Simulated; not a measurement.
# Worked sum: reaction energy

Consider the reaction energy. Reaction: 4 SrFeO3 (cubic perovskite) + 1/2 H2 (gas) → Sr4Fe4HO12 (Cm). A negative value means that the right-hand side lies lower.

Sr4Fe4HO12 (Cm), 21 atoms in the cell; this is a cell whose start was taken from, or built on, an entry of a structure database, and that this text hasn't matched to a measured one; metallic (partly filled levels) with r2SCAN; spin state with r2SCAN: parallel moments, net moment 16.4 μB a cell. Conventional cell: a = 10.9035 Å, b = 7.7603 Å, c = 7.6666 Å, α = γ = 90.00°, β = 134.20°.

SrFeO3 (cubic perovskite, Pm-3m), 5 atoms in the cell; spin state with r2SCAN: net moment 3.9 μB a cell. Conventional cell: a = b = c = 3.827 Å, α = β = γ = 90.00°.

Method: PAW, neutral cells at 0 K with nuclei at rest, on structures from r2SCAN. The program runs with its default PAW set. Other levels take these structures. The lattices are those relaxed with r2SCAN, so at other levels the solids can be strained, which adds to the spread. Larger cells are relaxed on a coarser mesh till forces fall under 0.03 eV/Å, which some starts already meet. A dispersion term (D3(BJ), or D4 for r2SCAN) was computed beside these levels and is taken off wherever the name lacks it. The PAW files were made for PBE and serve at the other functionals too. Space groups of crystals are read within 0.01 Å. The d electrons get no Hubbard U. Spin states are those reached from the starting moments, not proven ground states. Where moments are parallel, another order may lie lower. The state moves with the level: Sr4Fe4HO12 (Cm) has a net moment of 13.5 μB with LDA and 16.4 μB with r2SCAN; SrFeO3 (cubic perovskite) has a net moment of 3.4 μB with LDA and 3.9 μB with r2SCAN.

Total energies of the cells in eV, at zero smearing width. They compare only within one column; the weights balance every element.

```
cell                       atoms  weight        r2SCAN           LDA
-------------------------  -----  ------  ------------  ------------
Sr4Fe4HO12 (Cm)               21      +2  -39017.64602  -38147.63574
SrFeO3 (cubic perovskite)      5      −8   -9750.36495   -9533.05963
H2 (gas)                       2      −1     -31.89131     -30.94649
```

r2SCAN: 2 × (-39017.64602) − 8 × (-9750.36495) − (-31.89131) = -0.481 eV; dividing by 2 gives -0.24 eV.

LDA: 2 × (-38147.63574) − 8 × (-9533.05963) − (-30.94649) = 0.152 eV; dividing by 2 gives 0.08 eV.

What follows from the r2SCAN value: Per mole of the reaction as written, -0.241 eV × 96.485 = -23.3 kJ.
